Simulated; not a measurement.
Base system: GeTe (space group R3m, No. 160).

```xyz
2
Lattice="2.1133 1.2201 3.6399 -2.1133 1.2201 3.6399 0.0000 -2.4402 3.6399" Properties=species:S:1:pos:R:3 pbc="T T T"
Ge     0.0000     0.0000     2.5578
Te     0.0000     0.0000     8.3620
```

Cartesian axes are those of the cell as printed.

Structures relaxed with Kohn–Sham DFT with the PBE functional, run with PAW and 420 eV plane waves, without spin-orbit coupling.

Base:

Simulated powder pattern, Cu Kα1, λ = 1.54056 Å (kinematic, ideal powder, no thermal factors, no anomalous dispersion; the 14 strongest lines at most, above 2 %, up to 2θ = 90°):

```csv
2θ (°),I/Imax (%),hkl
24.43,7.6,(003)
25.65,9.8,(101)
29.35,100,(012)
41.22,35,(104)
42.75,37,(110)
48.50,6.9,(015)
49.85,6.5,(113)
50.08,5.4,(006)
52.70,19,(202)
60.89,11,(024)
67.91,13,(116)
70.11,16,(122)
77.24,11,(214)
78.29,6.1,(300)
```

After one change:

Simulated powder pattern, Cu Kα1, λ = 1.54056 Å (kinematic, ideal powder, no thermal factors, no anomalous dispersion; the 14 strongest lines at most, above 2 %, up to 2θ = 90°):

```csv
2θ (°),I/Imax (%)
24.43,11
26.02,9.7
29.35,51
29.68,100
41.22,18
41.47,36
42.99,37
43.71,18
50.07,15
52.70,9.9
53.52,19
61.63,11
68.09,14
70.28,8.1
```

Which of these changes matches the shifts?
(A) tensor shear ε_xz = +1.65 %
(B) isotropic strain −5.25 %
(C) uniaxial strain ε_xx = −2.08 %
(D) biaxial strain +3.49 %, plane normal [001], relaxed out of plane

C, uniaxial strain ε_xx = −2.08 %. Its volume per atom is 27.57 Å³ against 28.16 Å³, and its space group is Cm (No. 8).

Whether these cells are dynamically stable was not tested. All final runs are without spin polarisation.
